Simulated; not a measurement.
Starting geometry of a relaxation of a model of amorphous B32N36Si3, as a machine-learned potential (CHGNet) left it. It is a model cell: composition and starting density were chosen by hand, and all elements were melted together.

```
CELL_PARAMETERS angstrom
      9.11191     0.00000     0.00000
      0.00000     9.11191     0.00000
      0.00000     0.00000     9.11191
ATOMIC_POSITIONS crystal
  B  0.76159 0.84954 0.11431
  B  0.67116 0.73599 0.86227
  B  0.65612 0.06537 0.40413
  B  0.50479 0.97620 0.20028
  B  0.47904 0.79236 0.10122
  B  0.17997 0.96892 0.48262
  B  0.43110 0.55016 0.69211
  B  0.96760 0.80524 0.33153
  B  0.65302 0.43961 0.19636
  B  0.87000 0.05239 0.22931
  B  0.87296 0.89655 0.85017
  B  0.36160 0.59953 0.49417
  B  0.08003 0.23485 0.46668
  B  0.73887 0.43758 0.83442
  B  0.43316 0.57844 0.24974
  B  0.14748 0.57307 0.29502
  B  0.04722 0.06392 0.01332
  B  0.99605 0.44406 0.81755
  B  0.46338 0.99355 0.48068
  B  0.60044 0.47229 0.45253
  B  0.81915 0.28351 0.39593
  B  0.30808 0.21275 0.00061
  B  0.16402 0.64095 0.70482
  B  0.85261 0.39983 0.58035
  B  0.97410 0.84110 0.61105
  B  0.11285 0.39638 0.06241
  B  0.56964 0.25748 0.98082
  B  0.94358 0.51012 0.23751
  B  0.30986 0.98479 0.99164
  B  0.12820 0.87618 0.82798
  B  0.68054 0.90136 0.65481
  B  0.26117 0.44026 0.86000
  N  0.72407 0.38243 0.48767
  N  0.57842 0.81570 0.74687
  N  0.81490 0.41697 0.20098
  N  0.00034 0.64855 0.30803
  N  0.66663 0.57421 0.88315
  N  0.25013 0.36255 0.99689
  N  0.30056 0.59501 0.34942
  N  0.61545 0.99009 0.54168
  N  0.44941 0.16203 0.96363
  N  0.15776 0.11743 0.45591
  N  0.43409 0.64100 0.09897
  N  0.57154 0.52083 0.30593
  N  0.71699 0.29288 0.90881
  N  0.40909 0.47314 0.82266
  N  0.77600 0.82332 0.95186
  N  0.03886 0.87039 0.46607
  N  0.55644 0.37796 0.09120
  N  0.88039 0.88989 0.22734
  N  0.50855 0.05505 0.33616
  N  0.49018 0.52265 0.55125
  N  0.01237 0.95642 0.89963
  N  0.83855 0.88979 0.69060
  N  0.95897 0.32237 0.48421
  N  0.92680 0.13097 0.10459
  N  0.98727 0.39212 0.96300
  N  0.09112 0.45024 0.20775
  N  0.78785 0.13279 0.34634
  N  0.86404 0.44607 0.72783
  N  0.19982 0.09656 0.02548
  N  0.07406 0.76869 0.71913
  N  0.31452 0.66117 0.64146
  N  0.28303 0.89080 0.85481
  N  0.33405 0.93166 0.54268
  N  0.13868 0.50132 0.77413
  N  0.61435 0.85769 0.16170
  N  0.38675 0.91893 0.11153
  Si 0.85332 0.29405 0.04439
  Si 0.38908 0.84283 0.70686
  Si 0.51048 0.51966 0.97765
```

Computed with PBE, scalar-relativistic without spin-orbit coupling (plane waves to 420 eV, PAW). Sampling: the zone centre alone; Fermi-Dirac width 0.02 eV; no spin polarisation. The cell is held.

Neighbours within B-B 1.97 Å, B-N 1.82 Å, B-Si 2.28 Å, N-N 1.70 Å, N-Si 2.18 Å, Si-Si 2.60 Å count as bonded. Two cations that share two anions don't count as bonded, nor two that share one unless they lie closer than B-B 1.80 Å, B-Si 2.09 Å, Si-Si 2.38 Å.

What does the relaxation do?

The energy falls by 15 meV/atom in 16 steps, and the largest force component goes from 1.06 to 0.010 eV/Å. Self-consistency was reached. Stress components of up to 3.3 GPa stay. Mean coordination at one set of cut-offs (metal atoms count anions alone where O, N, F or Cl are present): B 2.97 to 3.00, N 2.97 to 3.00, Si 4.00 to 4.00. A later run seeded with moments lost them.

Which 6 atoms move most, and how (Å, apart from the cell's own change and a common shift)?


| atom | dx | dy | dz |
|---|---|---|---|
| N67 | 0.03 | -0.31 | 0.13 |
| B29 | 0.24 | 0.19 | -0.11 |
| B4 | 0.10 | -0.20 | 0.05 |
| N68 | 0.18 | 0.00 | -0.13 |
| B13 | -0.10 | -0.10 | 0.17 |
| N52 | 0.05 | 0.19 | -0.07 |
